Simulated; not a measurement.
# Carrier properties of BN under load (space group Fmm2)

Data:

```xyz
2
Lattice="0.0000 3.2400 2.1680 1.2503 0.0000 2.1680 1.2503 3.2400 0.0000" Properties=species:S:1:pos:R:3 pbc="T T T"
B      1.2503     3.2400     0.0002
N      1.2503     3.2400     2.8907
```

The numbers are results of PBEsol+D3BJ, rigid bands (plane waves, PAW, scalar-relativistic), not measurements. Condition of this run: uniaxial stress zz = -2 GPa (compression positive) (the target of the relaxation). Geometry: cell and atoms relaxed with PBEsol+d3bj, then loaded as said. The crystal is a hypothetical stacking of flat BN sheets (in the xz plane, stacked along y), not ordinary hexagonal BN: each sheet is slid by half a lattice vector along x, midway between the two AB stackings, and symmetry holds it there. The load pulls along the sheets.

```
Property                                                                                                                                                          Result
---------------------------------------------------------------------------------------------------------------------------------------  -------------------------------
band gap                                                                                                                                                         3.24 eV
electron conductivity mass (300 K, dilute)                                                                                                2.4 (x), 0.75 (y), 0.22 (z) mₑ
hole conductivity mass (300 K, dilute)                                                                                                   0.82 (x), 1.83 (y), 0.68 (z) mₑ
effective density of states N_c (300 K)                                                                                                                      1.6e19 cm⁻³
effective density of states N_v (300 K)                                                                                                                      5.2e19 cm⁻³
density-of-states mass, electrons                                                                                                                                0.73 mₑ
density-of-states mass, holes                                                                                                                                    1.62 mₑ
Seebeck coefficient, n-type 1e19 cm⁻³, 300 K                                                                                                                   -257 μV/K
best n-type power factor at 300 K for τ = 10 fs (best axis; densities from 1e16 to 1e21 cm⁻³ tried, whether or not they can be reached)     11.6 μW/(cm·K²) at 1e20 cm⁻³
Seebeck coefficient, p-type 1e19 cm⁻³, 300 K                                                                                                                    359 μV/K
best p-type power factor at 300 K for τ = 10 fs (best axis; densities from 1e16 to 1e21 cm⁻³ tried, whether or not they can be reached)     13.4 μW/(cm·K²) at 3e20 cm⁻³
```

Rigid bands; masses and Seebeck coefficients take one relaxation time τ for all states and one kind of carrier; polarons and phonon drag are left out. Spin-orbit coupling is left out. Geometry: cell and atoms relaxed with PBEsol+D3(BJ).

PBEsol with a dispersion correction tends to overbind, so the cell can be several per cent short, in bad cases over ten, which usually narrows a gap: BN under load (space group Fmm2).
